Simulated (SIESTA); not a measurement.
```yaml
crystal:
  lattice:
    - [-2.81182, 2.81182, 5.66711]
    - [2.81182, -2.81182, 5.66711]
    - [2.81182, 2.81182, -5.66711]
  atoms:
    - { symbol: In, position: [0.50000, 0.50000, 0.00000] }
    - { symbol: In, position: [0.25000, 0.75000, 0.50000] }
    - { symbol: Cu, position: [0.75000, 0.25000, 0.50000] }
    - { symbol: Cu, position: [0.00000, 0.00000, 0.00000] }
    - { symbol: S, position: [0.87500, 0.90380, 0.52880] }
    - { symbol: S, position: [0.09620, 0.62500, 0.97120] }
    - { symbol: S, position: [0.37500, 0.34620, 0.47120] }
    - { symbol: S, position: [0.65380, 0.12500, 0.02880] }
```

Method: GGA PBE+U, numerical atomic orbitals DZP, PseudoDojo PBE standard norm-conserving potentials (rewritten from UPF to PSML) run with SIESTA 5.4.2.

The set-up and first iterations of a SIESTA log for InCuS₂ (I-42d, 8 atoms in the cell):

```
reinit: Reading from file input.fdf

reinit: System Name: InCuS2
reinit: System Label: InCuS2

coor:   Atomic-coordinates input format  =     Fractional

siesta: Atomic coordinates (Bohr) and species
siesta:      0.00000   0.00000  10.70930  1        1
siesta:      5.31356   0.00000   5.35465  1        2
siesta:      0.00000   5.31356   5.35465  2        3
siesta:      0.00000   0.00000   0.00000  2        4
siesta:      2.96284   2.65678  13.38662  3        5
siesta:      7.97034   2.35072  -2.67732  3        6
siesta:      2.35072   2.65678   2.67732  3        7
siesta:     -2.65678   2.96284   8.03197  3        8

siesta: System type = bulk

initatomlists: Number of atoms, orbitals, and projectors:      8   126   144

siesta: ******************** Simulation parameters ****************************
redata: Spin configuration                          = none
redata: Time-Reversal Symmetry                      = T
   [... lines left out ...]
diag: Memory factor                                 =  1.0000

superc: Internal auxiliary supercell:     5 x     5 x     5  =     125
superc: Number of atoms, orbitals, and projectors:   1000  15750  18000

                        Single-point calculation

superc: Internal auxiliary supercell:     5 x     5 x     5  =     125
superc: Number of atoms, orbitals, and projectors:   1000  15750  18000

outcell: Unit cell vectors (Ang):
       -2.811816    2.811816    5.667115
        2.811816   -2.811816    5.667115
        2.811816    2.811816   -5.667115

outcell: Cell vector modules (Ang)   :    6.923064    6.923064    6.923064
outcell: Cell angles (23,13,12) (deg):    132.0733    132.0733     70.1132
outcell: Cell volume (Ang**3)        :    179.2239
new_DM -- step:     1
Initializing Density Matrix...

Attempting to read DM from file... Failed...
DM filled with atomic data:

InitMesh: MESH = 80 x 80 x 54 = 345600
InitMesh: Mesh cutoff (required, used) =   400.000   451.598 Ry
hubbard_term: recalculating local occupations    1
hubbard_term: maximum change in local occup.    0.933534
hubbard_term: recalculating Hamiltonian

stepf: Methfessel-Paxton step function
       Using Hermite-Gauss polynomials of order  0
hubbard_term: recalculating local occupations    1
hubbard_term: maximum change in local occup.    0.389028
hubbard_term: recalculating Hamiltonian
        iscf     Eharris(eV)        E_KS(eV)     FreeEng(eV)     dDmax    Ef(eV) dHmax(eV)
   scf:    1   -14562.280282   -14938.490783   -14938.614917  0.578686 -0.727742 71.252939
   scf:    2   -15024.977958   -15102.703481   -15102.703481  1.551772 -3.837674 19.273235
   scf:    3   -15118.622279   -15111.391024   -15111.391024  0.182169 -3.700785 11.702753
   scf:    4   -15116.168139   -15116.887234   -15116.891420  0.270733 -3.287024  4.173829
   scf:    5   -15117.307196   -15117.124451   -15117.127682  0.057291 -3.405273  1.695187
   scf:    6   -15116.920503   -15117.064901   -15117.066502  0.061412 -3.525365  1.183810
   scf:    7   -15116.960003   -15117.125905   -15117.129737  0.041425 -3.373189  1.303402
   scf:    8   -15117.182131   -15117.153125   -15117.156674  0.014511 -3.419869  0.490372
hubbard_term: recalculating local occupations    2
hubbard_term: maximum change in local occup.    0.345324
hubbard_term: recalculating Hamiltonian
   scf:    9   -15125.223062   -15125.156651   -15125.159861  0.008014 -3.446882  2.400598
hubbard_term: recalculating local occupations    3
hubbard_term: maximum change in local occup.    0.000499
   scf:   10   -15125.161901   -15125.155093   -15125.158212  0.003057 -3.451422  2.377745
hubbard_term: recalculating local occupations    4
hubbard_term: maximum change in local occup.    0.000673
   scf:   11   -15125.157945   -15125.151868   -15125.154955  0.001201 -3.454603  2.338517
   [... lines left out ...]
```

How does the run end?

The run converged in 27 iterations. Its thresholds were met; that alone does not show that basis and mesh suffice. It ends on: free energy E − TS -15125.3877 eV; top of the valence band (on the code's own zero) -4.01 eV; gap on the k-point mesh 0.57 eV; pressure -0.84 GPa; largest force (vector length) 0.292 eV/Å; Hubbard energy 5.930 eV. The log goes on:

```
   scf:   20   -15125.356668   -15125.356093   -15125.356141  0.003203 -3.703242  0.062261
hubbard_term: recalculating local occupations   12
   [... lines left out ...]
   scf:   24   -15125.356151   -15125.356143   -15125.356188  0.000319 -3.710733  0.009664
hubbard_term: recalculating local occupations   16
hubbard_term: maximum change in local occup.    0.000961
   scf:   25   -15125.355504   -15125.355502   -15125.355546  0.000197 -3.711475  0.004227
hubbard_term: recalculating local occupations   17
hubbard_term: maximum change in local occup.    0.000983
   scf:   26   -15125.355071   -15125.355070   -15125.355114  0.000124 -3.712029  0.000599
hubbard_term: recalculating local occupations   18
hubbard_term: maximum change in local occup.    0.000984
   scf:   27   -15125.355114   -15125.355114   -15125.355157  0.000051 -3.712135  0.000330
SCF Convergence by DM+H criterion
max |DM_out - DM_in|         :     0.0000513088
max |H_out - H_in|      (eV) :     0.0003297154
DFT+U population converged by dTol_pop criteria:
max |pop(DFT+U)_i - pop(DFT+U)_j|:     0.0009842954
SCF cycle converged after 27 iterations

Using DM_out to compute the final energy and forces
hubbard_term: recalculating local occupations   19
hubbard_term: maximum change in local occup.    0.000984
hubbard_term: recalculating Hamiltonian and forces

siesta: E_KS(eV) =           -15125.3877

siesta: E_KS - E_eggbox =    -15125.3877

siesta: Atomic forces (eV/Ang):
     1   -0.001298   -0.000852    0.000875
     2   -0.000852   -0.001298    0.000875
     3   -0.001521   -0.001612    0.001539
     4   -0.001612   -0.001521    0.001539
     5   -0.289713    0.001592   -0.001115
     6    0.001268    0.292055   -0.000561
     7    0.292055    0.001268   -0.000561
     8    0.001592   -0.289713   -0.001115
   [... lines left out ...]
siesta: FreeEng =    -15125.387748
siesta: Cell volume =        179.223854 Ang**3
siesta:          -8.44029839         -7.88452665  kBar
   [... lines left out ...]
              0.033   0.033   0.024   0.029   0.024

mulliken: Qtot =       88.000

Mulliken Atomic Populations:
Atom #   charge [q] valence [e]  Species
     1    -0.054810   13.054810  In
     2    -0.054810   13.054810  In
     3    -0.022218   19.022218  Cu
     4    -0.022218   19.022218  Cu
     5     0.038533    5.961467  S
     6     0.038495    5.961505  S
     7     0.038495    5.961505  S
     8     0.038533    5.961467  S
 Total    -0.000000
```

For comparison: a first run (DFT, GGA PBE, numerical atomic orbitals DZP, PseudoDojo PBE standard norm-conserving potentials (rewritten from UPF to PSML)) was changed to give this one (DFTU.ProjectorGenerationMethod: default → 2; DFTU.CutoffNorm: default → 0.9; DFTU.FirstIteration: default → true; DFTU.proj: default → [Cu 1, n=3 2, 7.00 0.00, 0.00 0.00]), and from it to this one the pressure goes from -1.82 to -0.84 GPa, the largest force goes from 0.052 to 0.292 eV/Å and the gap on the mesh goes from 0.109 to 0.574 eV.

The starting cell comes from a database of computed structures (which also holds hypothetical and non-ambient phases and stackings), without a prior relaxation at this level. Its lattice was rescaled by a random factor within 2.5 % of one. Spin polarisation is off. The U value (7 eV on Cu 3d) is a test value; the 3d shell of Cu(I) is formally full. Values carry the incompleteness of an atom-centred basis.

The run was DFT, GGA PBE+U, numerical atomic orbitals DZP, PseudoDojo PBE standard norm-conserving potentials (rewritten from UPF to PSML). Main settings of its input:

```
key                                               value
------------------------------  -----------------------
XC.functional                                       GGA
XC.authors                                          PBE
potentials                      PseudoDojo PBE standard
PAO.BasisSize                                       DZP
PAO.EnergyShift                                 0.01 Ry
MeshCutoff                                       400 Ry
kgrid.MonkhorstPack                               4 4 4
OccupationFunction                                   MP
OccupationMPOrder                                     0
ElectronicTemperature                         1578.21 K
DFTU.ProjectorGenerationMethod                        2
DFTU.CutoffNorm                                     0.9
```
